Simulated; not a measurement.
Base system: CdO in the rock salt structure (space group Fm-3m, No. 225; a = 4.768 Å).

The other end (x = 1) is FeO in the rock salt structure (space group Fm-3m, No. 225; ferromagnetic): 10.01 Å³/atom, gap zero.

Calculations: unnamed code, PBE, PAW, cutoff 420 eV, no spin-orbit coupling, earlier PAW set.

For the base:

The magnetic state is not spin-polarised.

Now apply this change: Fe replaces 75.0 % of the Cd, ordered in a cell of 8 atoms (starting symmetry I4/mmm) and fully relaxed.

Starting cell:

```
CELL_PARAMETERS angstrom
      0.00000    -4.43344     0.00000
      0.00000     0.00000    -4.43344
      4.43344     2.21672     2.21672
ATOMIC_POSITIONS crystal
  O  0.00000 0.00000 0.00000
  O  0.50000 0.50000 0.00000
  O  0.75000 0.25000 0.50000
  O  0.25000 0.75000 0.50000
  Cd 0.75000 0.75000 0.50000
  Fe 0.25000 0.25000 0.50000
  Fe 0.50000 0.00000 0.00000
  Fe 0.00000 0.50000 0.00000
```

### Question
How does this affect the mixing energy, magnetic state and deviation of the volume from the linear?

### Answer
The mixing energy amounts to +0.12 eV/atom (to 0.01 eV only: unlike meshes or grids); the magnetic state goes from not spin-polarised to ferromagnetic; the deviation of the volume from the linear (Vegard-type) interpolation comes out as +1.4 %.

These are small ordered cells, not random alloys; other orderings at the same x differ. No phonon test of stability was made. No Hubbard U is applied and the magnetic state is the run's own (CdFe3O4 ferromagnetic; FeO ferromagnetic); small cells can't hold the antiferromagnetic order that many such compounds have, so gaps and moments can be off. Spin-polarised in the final run: CdFe3O4 and FeO; the other runs are not. In its common phase, real FeO is an antiferromagnetic insulator at low temperature. A zero or small gap of CdO can be the functional's error rather than a property of the material.
